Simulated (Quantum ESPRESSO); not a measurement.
Output of a Quantum ESPRESSO run (abridged):

```
     Message from routine setup:
     using ibrav=0 with symmetry is DISCOURAGED, use correct ibrav instead
     G-vector sticks info
     --------------------
     sticks:   dense  smooth     PW     G-vecs:    dense   smooth      PW
     Sum        3241    3241    869               283035   283035   39199

     bravais-lattice index     =            0
     lattice parameter (alat)  =      10.3441  a.u.
     unit-cell volume          =    2263.5909 (a.u.)^3
     number of atoms/cell      =           14
     number of atomic types    =            3
     number of electrons       =       212.00
     number of Kohn-Sham states=          127
     kinetic-energy cutoff     =      95.0000  Ry
     charge density cutoff     =     380.0000  Ry
     scf convergence threshold =      1.0E-11
     mixing beta               =       0.7000
     number of iterations used =            8  plain     mixing
     Exchange-correlation= SLA  PW   NOGX NOGC
                           (   1   4   0   0   0   0   0)

     crystal axes: (cart. coord. in units of alat)
               a(1) = (   1.000000   0.000000   0.000000 )
               a(2) = (   0.000000   1.000000   0.000000 )
               a(3) = (   0.000000   0.000000   2.045138 )

     reciprocal axes: (cart. coord. in units 2 pi/alat)
               b(1) = (  1.000000  0.000000  0.000000 )
               b(2) = (  0.000000  1.000000  0.000000 )
               b(3) = (  0.000000  0.000000  0.488964 )

     ./Ga.upf
     Pseudo is Norm-conserving + core correction, Zval = 13.0
     Using radial grid of 1858 points,  6 beta functions with:

     ./Cu.upf
     Pseudo is Norm-conserving + core correction, Zval = 19.0
     Using radial grid of 1456 points,  6 beta functions with:

     ./Se.upf
     Pseudo is Norm-conserving + core correction, Zval = 16.0
     Using radial grid of 1198 points,  6 beta functions with:

     atomic species   valence    mass     pseudopotential
     Ga               13.00    69.72300     Ga( 1.00)
     Cu               19.00    63.54600     Cu( 1.00)
     Se               16.00    78.97100     Se( 1.00)

      8 Sym. Ops. (no inversion) found

   Cartesian axes

     site n.     atom                  positions (alat units)
         1        Ga     tau(   1) = (   0.0000000   0.5000000   0.5212035  )
         2        Ga     tau(   2) = (   0.5000000   0.0000000   1.5239348  )
         3        Ga     tau(   3) = (   0.0000000   0.5000000   1.5239348  )
         4        Ga     tau(   4) = (   0.5000000   0.0000000   0.5212035  )
         5        Ga     tau(   5) = (   0.0000000   0.0000000   0.0000000  )
         6        Cu     tau(   6) = (   0.5000000   0.5000000   1.0225691  )
         7        Se     tau(   7) = (   0.2645400   0.2645400   0.2388108  )
         8        Se     tau(   8) = (   0.2645400   0.7354600   1.8063275  )
         9        Se     tau(   9) = (   0.7354600   0.7354600   0.2388108  )
        10        Se     tau(  10) = (   0.7354600   0.2645400   1.8063275  )
        11        Se     tau(  11) = (   0.2411300   0.2411300   1.2669836  )
        12        Se     tau(  12) = (   0.2411300   0.7588700   0.7781547  )
        13        Se     tau(  13) = (   0.7588700   0.7588700   1.2669836  )
        14        Se     tau(  14) = (   0.7588700   0.2411300   0.7781547  )

     number of k points=     3  Gaussian smearing, width (Ry)=  0.0015
                       cart. coord. in units 2pi/alat
        k(    1) = (   0.1250000   0.1250000   0.1222411), wk =   0.5000000
        k(    2) = (   0.1250000   0.3750000   0.1222411), wk =   1.0000000
        k(    3) = (   0.3750000   0.3750000   0.1222411), wk =   0.5000000

     Dense  grid:   283035 G-vectors     FFT dimensions: (  72,  72, 135)

     Initial potential from superposition of free atoms

     starting charge     211.9890, renormalised to     212.0000

     Self-consistent Calculation

     iteration #  1     ecut=    95.00 Ry     beta= 0.70
     Davidson diagonalization with overlap
     ethr =  1.00E-02,  avg # of iterations =  4.0

     Threshold (ethr) on eigenvalues was too large:
     Diagonalizing with lowered threshold

     Davidson diagonalization with overlap
     ethr =  2.68E-04,  avg # of iterations = 10.0

     total energy              =   -3081.68917526 Ry
     estimated scf accuracy    <       0.60159065 Ry

     iteration #  2     ecut=    95.00 Ry     beta= 0.70
     Davidson diagonalization with overlap
     ethr =  2.84E-04,  avg # of iterations =  3.0

     total energy              =   -3081.78954707 Ry
     estimated scf accuracy    <       1.25620246 Ry

     iteration #  3     ecut=    95.00 Ry     beta= 0.70
     Davidson diagonalization with overlap
     ethr =  2.84E-04,  avg # of iterations =  3.0

     total energy              =   -3081.98616595 Ry
     estimated scf accuracy    <       0.01628237 Ry

   [... 9 blocks of this kind left out ...]

     iteration # 13     ecut=    95.00 Ry     beta= 0.70
     Davidson diagonalization with overlap
     ethr =  1.00E-13,  avg # of iterations =  3.3

     total energy              =   -3081.99229496 Ry
     estimated scf accuracy    <          3.7E-11 Ry

     iteration # 14     ecut=    95.00 Ry     beta= 0.70
     Davidson diagonalization with overlap
     ethr =  1.00E-13,  avg # of iterations =  1.0

     End of self-consistent calculation

          k = 0.1250 0.1250 0.1222 ( 35365 PWs)   bands (ev):

  -102.6080 -60.4953 -60.4953 -60.4256 -40.1653 -40.1652 -40.1649 -40.1649
   -40.1638 -40.1636 -40.1636 -40.1635 -40.0644 -40.0643 -40.0640 -40.0639
   -40.0434 -40.0432 -40.0432 -40.0430 -40.0174 -40.0170 -40.0169 -40.0169
   [... 13 lines left out ...]

          k = 0.1250 0.3750 0.1222 ( 35402 PWs)   bands (ev):

  -102.6080 -60.4953 -60.4953 -60.4256 -40.1652 -40.1651 -40.1650 -40.1650
   -40.1638 -40.1637 -40.1636 -40.1635 -40.0643 -40.0643 -40.0640 -40.0640
   -40.0434 -40.0432 -40.0432 -40.0430 -40.0173 -40.0170 -40.0170 -40.0169
   [... 13 lines left out ...]

          k = 0.3750 0.3750 0.1222 ( 35416 PWs)   bands (ev):

  -102.6080 -60.4953 -60.4953 -60.4256 -40.1652 -40.1651 -40.1651 -40.1649
   -40.1637 -40.1637 -40.1636 -40.1635 -40.0644 -40.0643 -40.0640 -40.0640
   -40.0434 -40.0432 -40.0432 -40.0430 -40.0172 -40.0170 -40.0170 -40.0170
   [... 13 lines left out ...]

     the Fermi energy is     8.2459 ev

!    total energy              =   -3081.99229496 Ry
     estimated scf accuracy    <          1.8E-12 Ry
     smearing contrib. (-TS)   =      -0.00000000 Ry
     internal energy E=F+TS    =   -3081.99229496 Ry

     The total energy is F=E-TS. E is the sum of the following terms:
     one-electron contribution =   -1883.48682198 Ry
     hartree contribution      =    1023.69386447 Ry
     xc contribution           =    -633.48577185 Ry
     ewald contribution        =   -1588.71356559 Ry

     convergence has been achieved in  14 iterations

     Forces acting on atoms (cartesian axes, Ry/au):

     atom    1 type  1   force =     0.00000000    0.00000000   -0.00225394
     atom    2 type  1   force =     0.00000000    0.00000000    0.00225394
     atom    3 type  1   force =     0.00000000    0.00000000    0.00225394
     atom    4 type  1   force =     0.00000000    0.00000000   -0.00225394
     atom    5 type  1   force =     0.00000000    0.00000000    0.00000000
     atom    6 type  2   force =     0.00000000    0.00000000    0.00000000
     atom    7 type  3   force =     0.00105383    0.00105383   -0.00114770
     atom    8 type  3   force =     0.00105383   -0.00105383    0.00114770
     atom    9 type  3   force =    -0.00105383   -0.00105383   -0.00114770
     atom   10 type  3   force =    -0.00105383    0.00105383    0.00114770
     atom   11 type  3   force =     0.00360666    0.00360666   -0.00621666
     atom   12 type  3   force =     0.00360666   -0.00360666    0.00621666
     atom   13 type  3   force =    -0.00360666   -0.00360666   -0.00621666
     atom   14 type  3   force =    -0.00360666    0.00360666    0.00621666

     Total force =     0.017121     Total SCF correction =     0.000009

          total   stress  (Ry/bohr**3)                   (kbar)     P=      -27.10
  -0.00018644   0.00000000   0.00000000          -27.43        0.00        0.00
   0.00000000  -0.00018644   0.00000000            0.00      -27.43        0.00
   0.00000000   0.00000000  -0.00017980            0.00        0.00      -26.45

   JOB DONE.
```

### Question
Write an input that gives this output.

### Answer
Other spellings and defaults could give the same log, and not every line can be read from it. The input that was run (DFT, LDA (PW92), plane waves, PseudoDojo standard norm-conserving (LDA) pseudopotentials):

```fortran
&control
 calculation = 'scf'
 prefix = 'pwscf'
 outdir = './tmp/'
 pseudo_dir = './'
 tprnfor = .true.
 tstress = .true.
/
&system
 ibrav = 0
 nat = 14
 ntyp = 3
 ecutwfc = 95
 occupations = 'smearing'
 smearing = 'gauss'
 degauss = 0.00147
/
&electrons
 conv_thr = 1.0e-11
 mixing_beta = 0.7
/
ATOMIC_SPECIES
Ga    69.7230  Ga.upf
Cu    63.5460  Cu.upf
Se    78.9710  Se.upf
ATOMIC_POSITIONS crystal
Ga    0.0000000000    0.5000000000    0.2548500000
Ga    0.5000000000    0.0000000000    0.7451500000
Ga    0.0000000000    0.5000000000    0.7451500000
Ga    0.5000000000    0.0000000000    0.2548500000
Ga    0.0000000000    0.0000000000    0.0000000000
Cu    0.5000000000    0.5000000000    0.5000000000
Se    0.2645400000    0.2645400000    0.1167700000
Se    0.2645400000    0.7354600000    0.8832300000
Se    0.7354600000    0.7354600000    0.1167700000
Se    0.7354600000    0.2645400000    0.8832300000
Se    0.2411300000    0.2411300000    0.6195100000
Se    0.2411300000    0.7588700000    0.3804900000
Se    0.7588700000    0.7588700000    0.6195100000
Se    0.7588700000    0.2411300000    0.3804900000
K_POINTS automatic
4 4 2  1 1 1
CELL_PARAMETERS angstrom
   5.4738500000     0.0000000000     0.0000000000
   0.0000000000     5.4738500000     0.0000000000
   0.0000000000     0.0000000000    11.1947800000
```

The starting cell comes from a database of computed structures (which also holds hypothetical and non-ambient phases and stackings), without a prior relaxation at this level.
